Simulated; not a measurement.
Surface energy of the (211) (indexed on the two-atom tetragonal cell) surface of TiAl in its 1x1 cell (cut with top plane Al + Ti, bottom plane Al + Ti), outermost plane spacing 1.21 Å in the ideal cut, worked from total energies, which count from the potentials' own zero.

Computed with PBE (plane waves to 420 eV, PAW).

Set-up: 18 atoms, Al9Ti9, 9.7 Å thick at the start (thin: gaps and levels are the slab's own); mesh 8x7x1; 0.1 eV smearing; dipole correction on; all atoms relaxed; symmetry of the start imposed; no spin, no spin-orbit, no U.

| quantity | value |
|---|---|
| slab, Al9Ti9 | -27335.4510 eV |
| bulk cell, AlTi, on the slab's in-plane mesh | -3037.9796 eV |
| area of one face | 26.908 Å² |

Q: What surface energy follows, as the mean over the slab's two faces?

A: the slab holds N = 9 bulk cells, so E(slab) − N·E(bulk) = 6.366 eV. Divided by 2A = 53.82 Å² this is 118.3 meV/Å², and with 1 eV/Å² = 16.02 J/m², γ = 1.90 J/m².
